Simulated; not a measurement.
Consider Al-vacancy pair (Al on one host Ti site, one O site vacant) in tetragonal SrTiO3, charge state +1. Computed with PBE, PAW (plane waves to 420 eV).

Cell of 80 host sites held at the relaxed PBE lattice; one k-point at (0.250, 0.250, 0.250); Fermi-Dirac width 0.01 eV, spin-restricted; finite-size errors left in. Static, classical nuclei. The charge state is imposed; whether it is stable for some Fermi level was not computed. Forms of the defect that were not tried may lie lower.

Barriers: single points on a 2×2×2 k-point mesh shifted by half a step at the bands' geometries.

The step: a nearby O atom hops onto the vacant site (Al-vacancy distance between ideal sites 1.97 → 4.41 Å). Atoms about the jump, Cartesian Å from the middle of the jump, before and after:

| atom | x0 | y0 | z0 | x1 | y1 | z1 |
|---|---|---|---|---|---|---|
| O1 | 0.64 | -0.63 | 0.83 | -0.64 | 0.63 | -0.83 |
| Ti2 | -0.72 | 0.68 | 1.23 | -0.90 | 0.78 | 1.08 |
| Sr3 | 2.13 | 0.67 | -0.87 | 2.06 | 0.72 | -1.00 |
| Sr4 | -0.74 | -2.15 | -0.88 | -0.76 | -2.10 | -0.97 |
| O5 | -2.04 | -0.63 | 0.89 | -1.91 | -0.84 | 1.09 |
| O6 | 0.64 | 2.05 | 0.82 | 0.66 | 2.06 | 1.08 |
| O7 | 0.62 | -0.63 | -2.73 | 0.62 | -0.71 | -2.83 |
| Al8 | -0.72 | 0.69 | -3.02 | -0.70 | 0.66 | -2.88 |
| O9 | 2.17 | -2.08 | -0.93 | 2.00 | -1.97 | -0.82 |
| O10 | -2.03 | 2.05 | 0.85 | -2.23 | 1.97 | 1.13 |

**Question.** Predict the transition state.

**Answer.** 
```tsv
atom	x	y	z
O1	-0.02	0.04	-0.22
Ti2	-0.88	0.76	1.15
Sr3	2.14	0.69	-0.98
Sr4	-0.75	-2.14	-0.96
O5	-2.15	-0.70	1.21
O6	0.56	2.27	1.13
O7	0.63	-0.70	-2.86
Al8	-0.69	0.66	-3.05
O9	2.09	-2.07	-0.89
O10	-2.16	2.01	0.75
```
It lies 0.53 eV above the start and 0.28 eV above the end. The saddle point's order was not checked.
